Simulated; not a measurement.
Consider ZnS in the zinc blende structure (space group F-43m, No. 216; a = 5.3567 Å).

One thing is altered: a fraction x = 0.25 of the Zn sites is given to Cd, ordered in a cell of 8 atoms (starting symmetry P-43m) and fully relaxed.

The other end (x = 1) is CdS in the zinc blende structure (space group F-43m, No. 216): 24.70 Å³/atom, gap 1.01 eV (both with PBEsol, which underestimates gaps).

Levels (PAW): PBEsol (420 eV, no SOC); r2SCAN (500 eV, spin-orbit coupling left out); HSE06 (420 eV, no spin-orbit coupling).

One geometry, relaxed with PBEsol, under each level:

```csv
level,band gap,pressure
PBEsol,1.72 eV,0.00 GPa
r2SCAN,2.38 eV,1.61 GPa
HSE06,3.03 eV,–
```

Single points use the geometry relaxed with PBEsol. Their cutoffs differ, which shifts pressures a little. These are small ordered cells, not random alloys; other orderings at the same x differ. No phonon test of stability was made.
